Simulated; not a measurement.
Start from HfO₂ (space group P4_2/nmc, No. 137; a = 3.6044 Å, c = 5.2643 Å).

All numbers come from an electronic-structure code, PBE, PAW, cutoff 420 eV, scalar-relativistic without spin-orbit coupling.

Carriers are added at fixed cell with a uniform background; the Fermi–Dirac width is that of 300 K.

One change was made to it. Results:

The largest internal atomic displacement is 0.299 Å; the gap between the host's bands drops by 0.40 eV to 4.27 eV; the Fermi level relative to the doped band's edge (positive inside the band; to 0.05 eV) is +0.70 eV.

Task: Which change produced these results?
(A) electrons 1.0×10^22 cm⁻³
(B) holes 2.0×10^22 cm⁻³
(C) holes 7.0×10^21 cm⁻³

Result: B, holes 2.0×10^22 cm⁻³. For comparison, the gap between the host's bands in the other runs: holes 7.0×10^21 cm⁻³ gives 4.77 eV; electrons 1.0×10^22 cm⁻³ gives 4.67 eV.

Carriers are added with a uniform compensating background; total energy and stress of such cells depend on the potential's zero and are not compared; many-body gap narrowing is missing at this level. Spin-orbit coupling, missing from the scalar runs, can matter with Hf. No phonon test of stability was made. This is not the structure that HfO2 has at room temperature and ambient pressure.
